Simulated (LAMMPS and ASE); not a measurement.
Interatomic potentials scored against PBE on 5 thermal frames of Ta (bcc), 54 atoms, from DFT MD at 300 K and 7 GPa (started from the crystal; by its diffusion the run was solid).

Reference: DFT, PBE, plane waves, the unnamed code's default PAW set, run with the unnamed code at one k-point, whose own sampling error enters the misses (most for metals); rms force 0.51 eV/Å, static pressure 6.5 GPa, which carries the basis error of a finite cutoff. Potentials ran in LAMMPS and ASE. The MPtrj networks were trained on PBE and PBE+U, and their training set holds relaxations of crystals, many of these compositions among them. Potentials trained on another functional, or fitted to measurement, also carry the gap between that and the reference.

- SNAP Ta06A.snap: classical MD, LAMMPS pair style snap, file Ta06A.snap
- fitted Lennard-Jones: Lennard-Jones 12-6 pair potential, with sigma and epsilon fitted to these very forces
- SevenNet-l3i5: SevenNet-l3i5, trained on MPtrj
- Ta_param.pod: classical MD, LAMMPS pair style pod, file Ta_param.pod
- EAM-type CuTa.eam.alloy: classical MD, LAMMPS pair style eam/alloy, file CuTa.eam.alloy
- CHGNet 0.3.0: CHGNet 0.3.0, trained on MPtrj (PBE and PBE+U)
- MEAM library.meam-Ta: classical MD, LAMMPS pair style meam, file library.meam (library.meam-Ta)
- CHGNet r2SCAN: CHGNet transfer-learned on r2SCAN data
- SevenNet-0: SevenNet-0, trained on MPtrj

**Question.** Which of these can stand in for the reference forces here, and which do worse than predicting no force at all?

**Answer.** Best of all: SNAP Ta06A.snap, 18 % of the rms force. Best of those that run as cheap classical or fitted potentials: SNAP Ta06A.snap, 18 %. Within 20 %: SNAP Ta06A.snap. Worse than zero force: none. All, as per cent of the rms force: SNAP Ta06A.snap 18, SevenNet-l3i5 25, EAM-type CuTa.eam.alloy 27, Ta_param.pod 29, fitted Lennard-Jones 34, SevenNet-0 47, CHGNet 0.3.0 48, MEAM library.meam-Ta 58, CHGNet r2SCAN 71.

Caution: the potential MEAM library.meam-Ta is a first-neighbour MEAM set with a 4 Å cutoff, used here without a parameter file and away from the static properties it was fitted to.
